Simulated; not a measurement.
A structure of SnS2 on HfS2 (HfS2 octahedral (1T); SnS2 octahedral (1T); facing atoms over hollows or bridges; layers strained to one cell) off equilibrium:

```
CELL_PARAMETERS angstrom
      3.61773     0.00000     0.00000
     -1.80887     3.13305     0.00000
      0.00000     0.00000    26.96000
ATOMIC_POSITIONS crystal
  S  0.66667 0.33333 0.33383
  Hf 0.00000 0.00000 0.38761
  S  0.33333 0.66667 0.44139
  S  0.66667 0.33333 0.55638
  Sn 0.33333 0.66667 0.61128
  S  0.00000 0.00000 0.66617
```

Calculation: PBE (plane waves to 420 eV, PAW). Scalar-relativistic, without spin–orbit coupling. Its k-point mesh 9×9×1, Fermi–Dirac width 0.01 eV. A dipole correction is on.

Task: What forces act on the atoms (eV/Å, in the order given)?

Result: 
| atom | Fx | Fy | Fz |
|---|---|---|---|
| S1 | 0.000 | 0.000 | -0.144 |
| Hf2 | 0.000 | 0.000 | -0.024 |
| S3 | 0.000 | 0.000 | 0.064 |
| S4 | 0.000 | 0.000 | -0.228 |
| Sn5 | 0.000 | 0.000 | 0.027 |
| S6 | 0.000 | 0.000 | 0.304 |
